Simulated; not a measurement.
RuP2 (Pnnm, No. 58, 6 atoms in the cell; start mp-1413) was calculated with PBEsol (plane waves, PAW).

Numerical settings: plane-wave cutoff 520 eV, 8×6×12 k mesh (along the axes of the cell as run), Fermi–Dirac smearing 0.01 eV, no spin polarisation, scalar-relativistic PAW data made under PBE.

Cell (relaxed at this level):

Space group Pnnm (No. 58); a = 5.1025 Å, b = 5.8685 Å, c = 2.8619 Å, α = 90.00°, β = 90.00°, γ = 90.00°

```json
[
 {"atom": "P", "site": "4g", "symmetry": "..m", "x": "0.1625", "y": "0.3718", "z": "0.0000"},
 {"atom": "Ru", "site": "2a", "symmetry": "..2/m", "x": "0.0000", "y": "0.0000", "z": "0.0000"}
]
```

Question: What does this level give for the band gap, smallest direct gap on the k points sampled and direct gap at Γ?

Answer: 
- band gap = 0.46 eV
- smallest direct gap on the k points sampled = 1.04 eV
- direct gap at Γ = 1.92 eV

Spin–orbit coupling is not included.

Cost on a shared machine: around 30 core-seconds (rough).

A start named mp-… is a Materials Project structure, which need not be a measured phase.

The program is a code for electronic structure.
